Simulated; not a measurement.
MgSe (Fm-3m), the program with PBEsol with spin-orbit coupling, rigid bands: Condition of this run: spin-orbit coupling switched on. band gap 1.64 eV, N_c = 1.26e19 cm⁻³ and N_v = 4.92e19 cm⁻³ at 300 K, conductivity masses of 0.294 mₑ (electrons) and 0.952 mₑ (holes). Take k_BT = 0.02585 eV.

Q: Find the intrinsic carrier density and the intrinsic Fermi level.

A: n_i = √(N_c N_v) exp(−E_g/2k_BT) = 2.49e19 × exp(−31.72) = 4.2e5 cm⁻³. The level lies (k_BT/2) ln(N_v/N_c) = 18 meV from mid-gap (positive towards the conduction band). Each 0.1 eV added to the gap lowers n_i by a factor of 6.9.

Q: What built-in voltage has an abrupt junction with N_A = 1e16 and N_D = 1e18 cm⁻³, all dopants ionised?

A: V_bi = E_g/e − (k_BT/e) ln(N_c N_v/(N_A N_D)) = 1.64 − 0.02585 × 11.03 = 1.35 V. It follows the computed gap one for one.

Q: What thermal injection velocity √(2k_BT/πm) limits a ballistic channel?

A: 9.92e6 cm/s for electrons and 5.51e6 cm/s for holes, a ratio of √(m_h/m_e) = 1.80, for dilute carriers.

Rigid, parabolic bands with the computed gap; masses take one relaxation time for all states.
